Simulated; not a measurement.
Response to strain in YN

Start from YN in the rock salt structure (space group Fm-3m, No. 225; a = 4.8561 Å). Axes: x, y, z lie along the cube axes.

Strains are applied to the cell and any free atomic positions relax.

Method: PBEsol, PAW, 420 eV (spin-orbit coupling left out).

Candidates:
(a) uniaxial strain ε_yy = −4.08 %
(b) isotropic strain +1.64 %
(c) tensor shear ε_xy = +3.59 %
(d) uniaxial strain ε_xx = +3.26 %
(e) uniaxial strain ε_yy = −0.79 %

Notes on the quantities. energy relative to the base: free energy F.

Q: Order them by energy relative to the base, highest first.

A: (a) uniaxial strain ε_yy = −4.08 % (+31 meV/atom), (c) tensor shear ε_xy = +3.59 % (+29 meV/atom), (b) isotropic strain +1.64 % (+18 meV/atom), (d) uniaxial strain ε_xx = +3.26 % (+14 meV/atom), (e) uniaxial strain ε_yy = −0.79 % (+1.0 meV/atom)

A case with no gap was solved on a k-mesh chosen for an insulator, which is coarse for it. Whether these cells are dynamically stable was not tested. The base started in Pnma and relaxed to Fm-3m at this level. The final runs are not spin-polarised.
